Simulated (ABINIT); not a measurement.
A self-consistent single point of NaF (I4mm, 2 atoms in the cell) with ABINIT.

Method of the run: PBE, norm-conserving pseudopotentials (PseudoDojo nc-sr-05 PBE standard) (plane waves; ABINIT).

The change in words: 1 x 1 x 1 supercell, one F atom moved by 0.02 angstrom along z. Reference geometry:
```xyz
2
Lattice="0.0000 2.3219 2.3219 2.3219 0.0000 2.3219 2.3219 2.3219 0.0000" Properties=species:S:1:pos:R:3 pbc="T T T"
Na     0.0000     0.0000     0.0000
F      2.3219     2.3219     2.3219
```

Reference input (self-consistent single point, DFT, PBE, plane waves, norm-conserving pseudopotentials (PseudoDojo nc-sr-05 PBE standard)): pseudos = [Na.upf, F.upf]; ecut = 88 Ry; ixc = 11; occopt = 3; tsmear = 0.01 eV; ngkpt = 7 7 7; nshiftk = 1; shiftk = 0 0 0; potentials = PseudoDojo nc-sr-05 PBE standard; nband = 13; kptopt = 1; nstep = 80. This run's input differs from it in these lines:

```diff
@@ -14,3 +14,3 @@
          0.0000000000    0.0000000000    0.0000000000
-         0.5000000000    0.5000000000    0.5000000000
+         0.5043070000    0.5043070000    0.4956930000
 ecut 88 Ry
```

Output (repeated stretches shortened):

```
--- !BeginCycle
solver: {iscf: 7, nstep: 80, nline: 4, wfoptalg: 0, }
tolerances: {tolvrs: 1.00E-12, }
...

     iter   Etot(hartree)      deltaE(h)  residm     vres2
 ETOT  1  -70.409417752870    -7.041E+01 5.511E-02 3.824E+02
 ETOT  2  -70.421565107498    -1.215E-02 5.784E-04 2.971E+02
 ETOT  3  -70.481176904975    -5.961E-02 2.554E-03 1.427E+01
 ETOT  4  -70.483453476968    -2.277E-03 1.683E-04 4.169E-02
 ETOT  5  -70.483454785609    -1.309E-06 1.078E-05 6.287E-03
   [... 3 lines left out ...]
 ETOT  9  -70.483455826246    -2.110E-11 2.072E-08 1.877E-09
 ETOT 10  -70.483455826249    -2.217E-12 1.103E-08 5.311E-11
 ETOT 11  -70.483455826249    -4.263E-14 1.604E-08 2.212E-12
 ETOT 12  -70.483455826247     1.350E-12 1.160E-08 5.766E-14
 At SCF step   12       vres2   =  5.77E-14 < tolvrs=  1.00E-12 =>converged.

 Cartesian components of stress tensor (hartree/bohr^3)
  sigma(1 1)= -5.83716332E-05  sigma(3 2)=  0.00000000E+00
  sigma(2 2)= -5.83716332E-05  sigma(3 1)=  0.00000000E+00
  sigma(3 3)= -5.99017144E-05  sigma(2 1)=  0.00000000E+00

 ----iterations are completed or convergence reached----

 reduced coordinates (array xred) for    2 atoms
       0.000000000000      0.000000000000      0.000000000000
       0.504307000000      0.504307000000      0.495693000000
 cartesian forces (eV/Angstrom) at end:
    1      0.00000000000000     0.00000000000000     0.04609666194059
    2     -0.00000000000000    -0.00000000000000    -0.04609666194059
 frms,max,avg= 2.6613920E-02 4.6096662E-02   0.000E+00  0.000E+00 -2.621E-05 e/A
   [... lines left out ...]
 Fermi (or HOMO) energy (hartree) =   0.16490   Average Vxc (hartree)=  -0.33361
   [... lines left out ...]
total_energy        : -7.04834558262472E+01
total_energy_eV     : -1.91795237226737E+03
band_energy         : -1.00101709298174E+01
...

-Cartesian components of stress tensor (GPa)         [Pressure=  1.7324E+00 GPa]
- sigma(1 1)= -1.71735245E+00  sigma(3 2)=  0.00000000E+00
- sigma(2 2)= -1.71735245E+00  sigma(3 1)=  0.00000000E+00
- sigma(3 3)= -1.76236899E+00  sigma(2 1)=  0.00000000E+00

 Calculation completed.
```

The run converged in 12 iterations. Against the reference run the free energy is nearly the same (within 1 meV/atom), the pressure hardly changes (1.72 to 1.73 GPa), the largest force goes from 0.000 to 0.046 eV/Å and the gap on the mesh stays at 6.305 eV.

The starting cell has typed, rounded lattice constants, without a prior relaxation at this level. Its lattice was rescaled by up to half a per cent. For this run, on top of that: 1 x 1 x 1 supercell, one F atom moved by 0.02 angstrom along z.

Cost on one core of a shared machine: roughly 80 s.
